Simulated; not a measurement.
```yaml
crystal:
  lattice:
    - [-5.46131, 0.00189, -5.03256]
    - [5.46131, 0.00189, -5.03256]
    - [0.00000, -6.25218, -5.03007]
  atoms:
    - { symbol: Mg, position: [0.15140, 0.73493, 0.12375] }
    - { symbol: Mg, position: [0.65140, 0.23493, 0.12375] }
    - { symbol: Al, position: [0.10987, 0.51643, 0.87570] }
    - { symbol: Al, position: [0.60987, 0.01643, 0.87570] }
    - { symbol: Mg, position: [0.98493, 0.90140, 0.62375] }
    - { symbol: Mg, position: [0.48493, 0.40140, 0.62375] }
    - { symbol: Al, position: [0.26643, 0.35987, 0.37570] }
    - { symbol: Al, position: [0.76643, 0.85987, 0.37570] }
    - { symbol: Si, position: [0.51989, 0.60432, 0.87478] }
    - { symbol: Si, position: [0.01989, 0.10432, 0.87478] }
    - { symbol: Al, position: [0.22516, 0.15163, 0.12555] }
    - { symbol: Al, position: [0.72516, 0.65163, 0.12555] }
    - { symbol: Si, position: [0.35432, 0.76989, 0.37478] }
    - { symbol: Si, position: [0.85432, 0.26989, 0.37478] }
    - { symbol: Al, position: [0.40163, 0.97516, 0.62555] }
    - { symbol: Al, position: [0.90163, 0.47516, 0.62555] }
    - { symbol: N, position: [0.43202, 0.01655, 0.13827] }
    - { symbol: N, position: [0.93202, 0.51655, 0.13827] }
    - { symbol: N, position: [0.93974, 0.32506, 0.85901] }
    - { symbol: N, position: [0.43974, 0.82506, 0.85901] }
    - { symbol: N, position: [0.76655, 0.68202, 0.63827] }
    - { symbol: N, position: [0.26655, 0.18202, 0.63827] }
    - { symbol: N, position: [0.57506, 0.68974, 0.35901] }
    - { symbol: N, position: [0.07506, 0.18974, 0.35901] }
    - { symbol: N, position: [0.23022, 0.78128, 0.61230] }
    - { symbol: N, position: [0.73022, 0.28128, 0.61230] }
    - { symbol: N, position: [0.17460, 0.58490, 0.39062] }
    - { symbol: N, position: [0.67460, 0.08490, 0.39062] }
    - { symbol: N, position: [0.03128, 0.98022, 0.11230] }
    - { symbol: N, position: [0.53128, 0.48022, 0.11230] }
    - { symbol: N, position: [0.33490, 0.42460, 0.89062] }
    - { symbol: N, position: [0.83490, 0.92460, 0.89062] }
```

Methods: PBE (plane waves to 420 eV, PAW); HSE06 (plane waves to 420 eV, PAW). Geometries and values that name no level are of the first. Scalar-relativistic, without spin–orbit coupling; PBE gaps are too small against experiment. Its k-point mesh 4×4×4, Fermi–Dirac width 0.01 eV. HSE06 ran on meshes of its own (3×3×3); its edges and gaps are taken over the mesh and over extra points off it, mostly where PBE has its edges.

Question: Give the composition and order of this alloy cell, and its volume, bond lengths and gap.

Answer: A 32-atom cell of (Mg,Al)(Si,Al)N2 started in the beta-NaFeO2 type (Pna2_1) structure, site fractions Mg 0.500, Al 0.500, Si 0.500, Al 0.500, short-range order -1.00 in the first shell of the mixed sites (0 is random, a negative value favours unlike neighbours), space group Pc at the end.
| Item | Value |
|---|---|
| volume per atom | 10.74 Å³ |
| Al–N bonds | 1.908 Å on average, from 1.873 to 1.955 (32) |
| Mg–N bonds | 2.078 Å on average, from 2.043 to 2.132 (16) |
| N–Si bonds | 1.773 Å on average, from 1.759 to 1.799 (16) |
| PBE gap over the mesh and a search of the zone | 3.82 eV |
| HSE06 gap (3×3×3 mesh) | 5.21 eV |
